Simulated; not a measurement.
```
CELL_PARAMETERS angstrom
      4.07765     0.00000     0.00000
      0.00000     5.75065     0.00000
      0.00000     0.00000    28.59624
ATOMIC_POSITIONS crystal
  Ge 0.00000 0.00972 0.00198
  Ge 0.50000 0.25934 0.99971
  Ge 0.50000 0.49475 0.07249
  Ge 0.00000 0.74492 0.07167
  Ge 0.00000 0.99742 0.14300
  Ge 0.50000 0.24757 0.14387
  Ge 0.50000 0.49721 0.21503
  Ge 0.00000 0.74747 0.21453
  Ge 0.00000 0.99724 0.28599
  Ge 0.50000 0.24756 0.28627
  Ge 0.50000 0.49718 0.35755
  Ge 0.00000 0.74756 0.35742
  Ge 0.00000 0.99719 0.42884
  Ge 0.50000 0.24756 0.42884
  Ge 0.50000 0.49718 0.50014
  Ge 0.00000 0.74756 0.50027
  Ge 0.00000 0.99724 0.57170
  Ge 0.50000 0.24756 0.57141
  Ge 0.50000 0.49721 0.64266
  Ge 0.00000 0.74747 0.64316
  Ge 0.00000 0.99742 0.71468
  Ge 0.50000 0.24757 0.71382
  Ge 0.50000 0.49475 0.78519
  Ge 0.00000 0.74492 0.78601
  Ge 0.00000 0.00972 0.85571
  Ge 0.50000 0.25934 0.85797
  Al 0.50000 0.51410 0.92884
  As 0.00000 0.76528 0.92884
```

Method: PBE (plane waves to 420 eV, PAW). No spin–orbit coupling; PBE gaps are too small against experiment. Its k-point mesh 8×6×1, Fermi–Dirac width 0.01 eV.

Task: This cell holds two materials in layers. Name them, and give its gap.

Result: A (110) superlattice of 13 layers of Ge and 1 of AlAs (Ge in the diamond type, AlAs in the zinc blende type), in-plane lattice that of Ge; the cell holds Ge26Al1As1; the substrate's cell, relaxed on its own mesh, departs from cubic by 0.3 %.
| Quantity | Result |
|---|---|
| strain of bulk AlAs held on this lattice, in plane and along the normal | +0.66 and +0.39 %, then -0.26 % |
| PBE gap of the superlattice over the mesh and listed points off it | closed, bands overlapping by 0.1 eV |
